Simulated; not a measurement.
# What biaxial strain +1.25 %, plane normal [111], relaxed out of plane does to ZrC

The parent structure is ZrC in the rock salt structure (space group Fm-3m, No. 225; a = 4.709 Å; relaxed with 0.1 eV smearing). Axes: x, y, z lie along the cube axes.

The change: biaxial strain +1.25 %, plane normal [111], relaxed out of plane (Cartesian); in-plane vectors clamped, the third vector and the atoms free.

Level of theory: PBE, no SOC. Settings: 21×21×21 k-points, 0.1 eV Fermi–Dirac smearing.

Volume per atom: 13.29 Å³ (base 13.05 Å³)
Space group: R-3m (No. 166) (base Fm-3m (No. 225))
Shortest interatomic distance: 4.476 bohr (base 4.449 bohr)
Energy relative to the base (free energy F): +5.9 meV/atom
Pressure (mean of the normal stresses, compression positive): -3.8 GPa (base 0.0 GPa)
Band gap: zero (base zero)
Out-of-plane strain: -0.70 %
Ratio −ε⊥/ε∥: 0.56

Final structure (turned so that z lies along the plane normal):

```
ZrC
1.0
    3.37126     0.00000     0.00000
    1.68563     2.91960     0.00000
    1.68563    -0.97320     2.69956
Zr C
1 1
Direct
  0.00000   0.00000   0.00000
  0.00000   0.50000   0.50000
```

No phonon test of stability was made. All final runs are without spin polarisation.
